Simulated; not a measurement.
Worked example: self-consistent single point of graphite (C, P6_3/mmc, 4 atoms in the cell) in the unnamed code.

Computed with PBEsol, PAW files made with PBE (plane waves; the unnamed code).

```
C
1.0
    1.23000    -2.13042     0.00000
    1.23000     2.13042     0.00000
    0.00000     0.00000     6.71000
C
4
Cartesian
  0.00000   0.00000   1.67750
  0.00000   0.00000   5.03250
  1.23000   0.71014   1.67750
  1.23000  -0.71014   5.03250
```

Reference input (self-consistent single point, DFT, PBE, plane waves, PAW files): kpoints.mp_grid.grid = 15 15 5; hamiltonian.xc = pbe; hamiltonian.pseudopotentials = {kind: paw} (an earlier, softer set of the program's PAW files); scf.occupations.method = gaussian; scf.occupations.width = 0.136 eV. This run's input differs from it in these lines:

Unnamed-code input:
```diff
@@ -14,3 +14,3 @@
 hamiltonian:
-  xc: pbe
+  xc: pbesol
   pseudopotentials: { paw: { folder: ./paw }, kind: paw }
```

Output, abridged:

```
SCF iter   1: F=—  HF=-988.872973 eV  |F-HF|=—  |Δ(HF+E_count)|=         —  Δρ=1.28e-1  dr2=4.88e0  ethr=3.10e-3  ⟨swp⟩=5.5  Hψ=5435  notcnv=0
all-band conjugate gradients solve this SCF's bands
preconditioner: auto → none
SCF iter   2: F=—  HF=-987.660745 eV  |F-HF|=—  |Δ(HF+E_count)|=    1.21e0  Δρ=7.46e-2  dr2=2.01e0  ethr=3.10e-3  ⟨swp⟩=2.8  Hψ=2557  notcnv=0
SCF iter   3: F=—  HF=-986.752985 eV  |F-HF|=—  |Δ(HF+E_count)|=   9.08e-1  Δρ=7.25e-3  dr2=8.38e-3  ethr=3.10e-3  ⟨swp⟩=3.1  Hψ=2721  notcnv=0
SCF iter   4: F=—  HF=-986.759701 eV  |F-HF|=—  |Δ(HF+E_count)|=   6.72e-3  Δρ=7.59e-4  dr2=1.67e-4  ethr=5.24e-5  ⟨swp⟩=2.1  Hψ=1829  notcnv=0
SCF iter   5: F=—  HF=-986.759845 eV  |F-HF|=—  |Δ(HF+E_count)|=   1.45e-4  Δρ=1.27e-4  dr2=4.89e-6  ethr=1.04e-6  ⟨swp⟩=2.5  Hψ=1599  notcnv=0
SCF iter   6: F=—  HF=-986.759850 eV  |F-HF|=—  |Δ(HF+E_count)|=   4.95e-6  Δρ=1.75e-5  dr2=5.85e-8  ethr=6.25e-10  ⟨swp⟩=5.8  Hψ=6549  notcnv=0
SCF iter   7: F=-986.759850 eV  HF=-986.759850 eV  |F-HF|=1.65e-9  |Δ(HF+E_count)|=   8.55e-8  Δρ=3.74e-6  dr2=3.33e-9  ethr=3.65e-10  ⟨swp⟩=2.4  Hψ=3639  notcnv=0
SCF 1 converged in 7 iterations: F = -986.759850 eV  dr2 = 3.33e-9
Free energy (F): -986.759850 eV
Internal energy: -986.758448 eV  (E = F + TS)
E sigma→0 (E₀):  -986.759149 eV
Entropy (-TS):   -0.001402 eV (-0.350 meV/atom)
Fermi energy:    6.953961 eV
--- Forces (eV/Å), atoms counted from 1 ---
  atom   1  C      0.00000000     0.00000000    -0.00000000
   [... zero for the other atoms too ...]
--- Stress (GPa, compression-positive) ---
       -0.772187       0.000000       0.000000
        0.000000      -0.772187       0.000000
        0.000000       0.000000       1.328435
  P = ⅓ Tr σ = -0.0720 GPa (-0.720 kbar)
  The stress holds the Pulay correction. Without it, at fixed plane waves, as pw.x and ABINIT print it: P = -0.4178 GPa
```

The run converged in 7 iterations. Against the reference run the pressure goes from 3.12 to -0.07 GPa. The near-zero value is an average, not a sign of equilibrium: the layers are under tension in their plane (-0.77 GPa) and the cell is compressed along c (1.33 GPa). Neither run has a dispersion correction, which the binding between graphite's layers needs.

The starting cell has typed, rounded lattice constants, without a prior relaxation at this level. The unnamed code's pressure includes its estimate of the finite-basis (Pulay) stress.
